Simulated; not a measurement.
Functionals compared on the (311) surface of fcc Cu in its 1x1 cell, outermost plane spacing 1.09 Å in the ideal cut, in the program (plane waves, PAW). The structure was relaxed with PBE; the other rows are single points on it, each with its references at the same level. Cutoff 420 eV (500 eV for r2SCAN).

Slab: 10 atoms, 9.9 Å thick at the start (thin: gaps and levels are the slab's own); k 15x9x1, smearing 0.1 eV, dipole-corrected; all atoms relaxed; held to the part of the start's symmetry that mesh and held atoms allow; no spin, no spin-orbit, no U. These notes are the PBE run's.

| functional | surface energy (J/m²) | work function of the top face (eV) | rough cost of the single point |
|---|---|---|---|
| PBE | 1.56 | 4.42 | – |
| LDA | … | … | very roughly 5 core-minutes |
| PBEsol | 1.90 | 4.53 | very roughly 5 core-minutes |
| RPBE | 1.33 | 4.25 | very roughly 5 core-minutes |
| r2SCAN | 1.82 | 4.42 | around 8 core-minutes (rough) |

Task: Fill in the missing entries.

Result: 
- LDA, surface energy (J/m²): 2.06
- LDA, work function of the top face (eV): 4.78

The program is an electronic-structure code.
